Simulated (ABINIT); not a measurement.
Sensitivity of a calculation on InN (P6_3mc, 8 atoms in the cell) to its settings

```xyz
8
Lattice="3.4929 0.0000 0.0000 -1.7464 3.0249 0.0000 0.0000 0.0000 11.4348" Properties=species:S:1:pos:R:3 pbc="T T T"
In     0.0000     0.0000     0.0000
In     0.0000     0.0000     5.7174
In     1.7464     1.0083     8.5782
In     0.0000     2.0166     2.8608
N      0.0000     0.0000     9.2869
N      0.0000     0.0000     3.5695
N      1.7464     1.0083     6.4411
N      0.0000     2.0166     0.7237
```

Base run A: LDA (PW92), PAW (JTH v2.0 LDA PAW) run with ABINIT, self-consistent single point.

Its settings: pseudos = [In.LDA_PW-JTH.xml, N.LDA_PW-JTH.xml]; ecut = 26 Ha; pawecutdg = 52 Ha; pawxcdev = 0; ixc = 7; occopt = 7; tsmear = 0.00183747 Ha; ngkpt = 7 7 1; nshiftk = 1; shiftk = 0 0 0; potentials = JTH v2.0 LDA PAW; nband = 46; kptopt = 1; nstep = 50; tolvrs = 1e-11.

The starting cell was generated: these elements placed on a structure prototype, without a prior relaxation; it need not be a known phase or ordering of this composition. Its lattice was rescaled by a random factor within 2.5 % of one. The run gives no clean gap (levels at the Fermi energy touch, overlap or are partly filled at this smearing), which alone does not show that the compound is a metal. Without a gap this mesh is coarse (it stands for a supercell whose shortest vector is 11 Å).

ΔF is the free energy per atom less that of run A. A dash stands where there is no value to compare (another energy zero or no entropy term, no result, no spin, no clean gap, or a mesh too coarse for one). Total energies depend on the potentials, the functional and any Hubbard or dispersion term, so they are compared only between runs that share all of them.

Run A gave: pressure (GPa) -1.04; largest force (eV/Å) 0.104; k-points 8.

Runs:
- B: nband: 46 → 40
- C: tsmear: 0.00183747 Ha → 7.35e-05 Ha
- D: pseudos: [In.LDA_PW-JTH.xml, N.LDA_PW-JTH.xml] → [In.GGA_PBE-JTH.xml, N.GGA_PBE-JTH.xml]; ixc: 7 → -116133; potentials: JTH v2.0 LDA PAW → JTH v2.0 PBE PAW [PBEsol]
- E: pawecutdg: 52 Ha → 32.5 Ha
- F: lattice scaled by 0.97; ecut: 26 Ha → 16 Ha; pawecutdg: 52 Ha → 32 Ha (the low cutoff leaves a large basis-set error in energy and pressure, so this run doesn't show the effect of compression alone)
- G: ngkpt: 7 7 1 → 7 7 2
- H: nline: default → 12
- I: istwfk: default → *1; wfoptalg: default → 1; paral_kgb: default → 1
- J: diemac: default → 12

Question: What does run G change against A?

Answer: The free energy goes down by 3.4 meV/atom, the pressure moves little (-1.04 to -1.05 GPa) and the largest force goes from 0.104 to 0.116 eV/Å.

```csv
run,ΔF (meV/atom),pressure (GPa),largest force (eV/Å),k-points
A,0.00,-1.04,0.104,8
B,0.00,-1.04,0.104,8
C,0.15,-1.04,0.102,8
D,–,2.94,0.103,8
E,0.61,-1.09,0.122,8
F,347.7,2.99,0.118,8
G,-3.4,-1.05,0.116,16
H,0.00,-1.04,0.104,8
I,0.00,-1.04,0.104,8
J,0.00,-1.04,0.104,8
```
